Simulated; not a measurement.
The boundary is one mirror-built cell; no search for the lowest one was made.

System: mirror twin boundary on (111) in HfN (Fm-3m), on a plane of Hf, the half below it mirrored, in-plane lattice of the filed cell; relaxed on a coarser mesh with the in-plane cell held.

Zero-bias coherent transport, averaged over 0.1 eV about the Fermi level.

Values are means of three energies within 0.05 eV of the Fermi level, on a potential converged at a Fermi-Dirac width of 0.05 eV. Resistances leave out the leads' Sharvin resistance. Spin-orbit coupling is left out.

Question: Predict the specific resistance of the junction and the share of channels that pass from PBE.

Answer: AR = 0.62 × 10⁻¹⁵ Ω m²; 58 % of the channels of the narrower lead pass.
